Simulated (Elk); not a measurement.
Worked example: self-consistent single point of W₂C (P-3m1, 3 atoms in the cell) in Elk.

Method of the run: PBE, all-electron FP-LAPW, Elk's shipped species files, APW+lo basis with extra local orbitals run with Elk.

The change in words: lattice scaled by 0.98. Reference geometry:
```
CELL_PARAMETERS angstrom
      3.10167     0.00000     0.00000
     -1.55084     2.68613     0.00000
      0.00000     0.00000     4.72662
ATOMIC_POSITIONS crystal
  W  0.33333 0.66667 0.74633
  W  0.66667 0.33333 0.25367
  C  0.00000 0.00000 0.00000
```

Reference input (self-consistent single point, DFT, PBE, all-electron FP-LAPW, Elk's shipped species files, APW+lo basis with extra local orbitals): xctype = 20; rgkmax = 7.5; stype = 0; swidth = 0.00367493 Ha; ngridk = 10 10 6; tforce = true; gmaxvr = 18 1/bohr; lmaxapw = 10; lmaxo = 8; nxlo = 2; lorbcnd = true; lradstp = 2. This run's input differs from it in these lines:

```diff
@@ -46,8 +46,8 @@
 scale
-  5.861309794
+  5.74408349
 
 avec
-    1.0000000000    0.0000000322    0.0000000000
-   -0.5000000279    0.8660253877    0.0000000000
-    0.0000000000    0.0000000000    1.5238937762
+    1.0000000000   -0.0000000121    0.0000000000
+   -0.4999999896    0.8660254098    0.0000000000
+    0.0000000000    0.0000000000    1.5238939232
```

Output, abridged:

```
│ Self-consistent loop started │
│ Loop number : 1 │
 total energy                :     -32362.5690407
│ Loop number : 2 │
 total energy                :     -32363.4321360
RMS change in Kohn-Sham potential (target) :    1.211291758     (  0.1000000000E-05)
Absolute change in total energy (target)   :   0.8630953318     (  0.1000000000E-03)
│ Loop number : 3 │
 total energy                :     -32363.0151597
RMS change in Kohn-Sham potential (target) :    1.198860953     (  0.1000000000E-05)
Absolute change in total energy (target)   :   0.2012024785     (  0.1000000000E-03)
│ Loop number : 4 │
   [... lines left out ...]
Absolute change in total energy (target)   :   0.3620691459E-03 (  0.1000000000E-03)
│ Loop number : 16 │
 total energy                :     -32370.4471124
RMS change in Kohn-Sham potential (target) :   0.4532217785E-06 (  0.1000000000E-05)
Absolute change in total energy (target)   :   0.1244760751E-03 (  0.1000000000E-03)
│ Loop number : 17 │
 total energy                :     -32370.4471038
RMS change in Kohn-Sham potential (target) :   0.1183620660E-06 (  0.1000000000E-05)
Absolute change in total energy (target)   :   0.3969966201E-04 (  0.1000000000E-03)
Convergence targets achieved

│ Loop number : 18 │

Energies :
 Fermi                       :     0.598054956006
 total energy                :     -32370.4471049

Density of states at Fermi energy :    70.88440591
 (states/Hartree/unit cell)

Estimated indirect band gap :   0.6112065221E-03
 from k-point     25 to k-point     42
Estimated direct band gap   :   0.1328094241E-01
 at k-point     39

Charges :
 core                        :    94.00000000
 valence                     :    60.00000000
 interstitial                :    5.818552817
 muffin-tins (core leakage)
  species :    1 (W)
   atom    1                 :    71.75812701     (  0.2264381941E-05)
   atom    2                 :    71.75812701     (  0.2264381941E-05)
  species :    2 (C)
   atom    1                 :    4.665193159     (  0.3537502890E-04)
   [... lines left out ...]
   total force               :    -0.00000000   -0.00000000    0.00560057
   total magnitude           :     0.00560057
 species :    2 (C)
  atom :    1
   Hellmann-Feynman          :     0.00000000    0.00000000    0.00000000
   IBS                       :    -0.00000000    0.00000000   -0.00000000
   total force               :    -0.00000000    0.00000000    0.00000000
   total magnitude           :     0.00000000
```

The run converged in 18 iterations. The count includes the last loop, which Elk runs after its targets are met. 

The starting cell comes from a database of computed structures (which also holds hypothetical and non-ambient phases and stackings), without a prior relaxation at this level. Its lattice was rescaled by a random factor within 2.5 % of one. For this run, on top of that: lattice scaled by 0.98. Spin-orbit coupling is off. Spin polarisation is off. Values depend on the basis (sphere radii, cutoffs, local orbitals), which need not be converged. The log's line on a gap gives a spacing of levels on this mesh, which the program prints for metals too.

Cost on one core of a shared machine: roughly 4 min.
